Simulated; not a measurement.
**A computed series for CaF2: pressure series**

Start from CaF2 (space group Pnma, No. 62; a = 5.9038 Å, b = 3.5643 Å, c = 6.9522 Å; a cell from a computed database, its experimental status unchecked).

Cell and atoms are relaxed at each pressure.

The values are results of PBEsol/PAW, no spin-orbit coupling, not measurements.

```csv
P (GPa),V (Å³/atom)
-0.99,12.356
0.30,12.145
0.70,12.084
1.49,11.971
2.99,11.776
4.98,11.545
7.48,11.291
9.99,11.066
```

Question: Fit a third-order Birch–Murnaghan equation of state.

Answer: Least squares on P(V) = (3B₀/2)[(V₀/V)^(7/3) − (V₀/V)^(5/3)]·[1 + (3/4)(B₀′ − 4)((V₀/V)^(2/3) − 1)] gives V₀ = 12.19 Å³/atom, B₀ = 78 GPa and B₀′ = 5.9.

Between the base and pressure 7.5 GPa the gap moves from 7.71 eV to 8.10 eV, a mean slope of 52 meV/GPa.

Load acts through the strain it causes; cell and atoms are relaxed under it. No phonon test of stability was made. Competing high-pressure phases were not computed.
